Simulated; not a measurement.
Take CsSnBr3 in the cubic perovskite structure (space group Pm-3m, No. 221) as the base.

```
CELL_PARAMETERS angstrom
      5.76450     0.00000     0.00000
      0.00000     5.76450     0.00000
      0.00000     0.00000     5.76450
ATOMIC_POSITIONS crystal
  Cs 0.00000 0.00000 0.00000
  Sn 0.50000 0.50000 0.50000
  Br 0.00000 0.50000 0.50000
  Br 0.50000 0.50000 0.00000
  Br 0.50000 0.00000 0.50000
```

Levels (PAW): PBEsol (420 eV, spin-orbit coupling left out); HSE06 (420 eV, spin-orbit coupling left out).

The geometry is relaxed with PBEsol.

- PBEsol band gap: 0.22 eV

Q: How does going to HSE06 change the band gap?

A: The band gap rises by 0.48 eV, from 0.22 eV to 0.70 eV.

Single points use the geometry relaxed with PBEsol. HSE06 gaps are upper bounds (no full band path). No phonon test of stability was made. Many cubic perovskites are stable only at high temperature; tilts and polar distortions were not tested. A zero or small gap of CsSnBr3 can be the functional's error rather than a property of the material.
